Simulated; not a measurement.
A user runs the unnamed code on Sb₂Pt (Pa-3, 12 atoms in the cell) and asks whether the run is sound. The aim is a self-consistent single point with DFT, PBE, plane waves, PAW files.

Cell that was meant: a = 6.4998 Å, b = 6.4998 Å, c = 6.4998 Å, α = 90.00°, β = 90.00°, γ = 90.00°.

Part of the input:

Unnamed-code input:
```yaml
  pseudopotentials: { paw: { folder: ./paw }, kind: paw }
scf:
  occupations: { method: cold, width: 0.0073 Ry }
  max_iter: 40
  convergence: { dr2_threshold: 1.0e-22 eV }
output:
  forces: true
  eigenvalues: true
```

Output, abridged:

```
WARN basis.ecutwfc = 420 eV, the default
WARN dft: RAYON_NUM_THREADS=1 ignored (pool sized by the plan → 1); use --threads N
   [... lines left out ...]
Symmetry: 24 space group operations
Space group: Pa-3 (ITA 205), of the structure as read, at distance tolerance 6.5e-5 Å
k-points: 11 of 125
Initial density: superposition of atomic densities (chi_scale 0.1, normalization cell, long waves kept (reshape's long-wave potential 0.00 eV rms))
Initial wavefunctions: pseudopotential atomic-orbital guess
Eigensolver: davidson
Functional: x = pbe(κ = 0.804, μ = 0.2195149727645171), c = pbe(β = 0.06672455060314922)
SCF iter   1: F=—  HF=-101985.830662 eV  |F-HF|=—  |Δ(HF+E_count)|=         —  Δρ=8.65e-2  dr2=2.77e1  ethr=3.10e-3  ⟨swp⟩=6.3  Hψ=4817  notcnv=0  defer=15
all-band conjugate gradients solve this SCF's bands
preconditioner: auto → Resta (q_TF=auto, 2.570 Å⁻¹)
SCF iter   2: F=—  HF=-101981.755896 eV  |F-HF|=—  |Δ(HF+E_count)|=    4.02e0  S|Δr|=   9.70e-2  Δρ=3.82e-2  dr2=5.26e0  ethr=3.10e-3  ⟨swp⟩=2.0  Hψ=1848  notcnv=0  defer=145
   [... lines left out ...]
SCF iter  20: F=—  HF=-101980.968163 eV  |F-HF|=—  |Δ(HF+E_count)|=  1.46e-11  S|Δr|=    0.00e0  Δρ=3.48e-13  dr2=2.29e-22  ethr=9.19e-19 (applied; sched 1.00e-12)  ⟨swp⟩=1.0  Hψ=1135  notcnv=0  defer=141
SCF iter  21: F=-101980.968163 eV  HF=-101980.968163 eV  |F-HF|=1.46e-11  |Δ(HF+E_count)|=    0.00e0  S|Δr|=    0.00e0  Δρ=1.13e-13  dr2=3.69e-23  ethr=1.00e-12  ⟨swp⟩=7.9  Hψ=3387  notcnv=0
SCF 1 converged in 21 iterations: F = -101980.968163 eV  dr2 = 3.69e-23
Stability not checked (fill_not_monotonic)
Free energy (F): -101980.968163 eV
Internal energy: -101980.971520 eV  (E = F + TS)
E sigma→0 (E₀):  -101980.969282 eV
Entropy (-TS):   0.003356 eV (0.280 meV/atom)
Fermi energy:    14.240621 eV
--- Forces (eV/Å), atoms counted from 1 ---
  atom   1  Sb    -0.04268397     0.04268397    -0.04268397
  atom   2  Sb     0.04268397    -0.04268397     0.04268397
  atom   3  Sb     0.04268397    -0.04268397    -0.04268397
   [... lines left out ...]
  atom  12  Pt     0.00000000    -0.00000000     0.00000000
--- Stress (GPa, compression-positive) ---
        2.800295      -0.000000       0.000000
       -0.000000       2.800295       0.000000
        0.000000       0.000000       2.800295
  P = ⅓ Tr σ = 2.8003 GPa (28.003 kbar)
  The stress holds the Pulay correction. Without it, at fixed plane waves, as pw.x and ABINIT print it: P = 2.7654 GPa
```

Is this run sound? If not, what is wrong?

The results can be used. The input holds a threshold far tighter than needed, beside a limit on iterations, which can do harm: each further decade of the residual costs iterations, and near the noise of double precision and of the grids the loop may never get there. Here it did none. The run converged in 21 iterations, and against the sound input the free energy stays essentially unchanged (within 1 meV/atom), the pressure stays at 2.80 GPa and the largest force stays at 0.074 eV/Å. It cost iterations: the sound input took 8.

An input that runs soundly differs in these lines (not the only fix; some lines may just follow from the change or write a value another way):
```diff
-  max_iter: 40
-  convergence: { dr2_threshold: 1.0e-22 eV }
```

With that input, the run converged in 8 iterations: free energy E − TS (on the zero of these files) -101980.9682 eV; Fermi level (on the code's own zero) 14.24 eV; pressure 2.80 GPa; largest force (vector length) 0.074 eV/Å (DFT, PBE, plane waves, PAW files).

On the sound input: the starting cell comes from a database of computed structures (which also holds hypothetical and non-ambient phases and stackings), without a prior relaxation at this level. Spin polarisation is off. The unnamed code's pressure includes its estimate of the finite-basis (Pulay) stress.
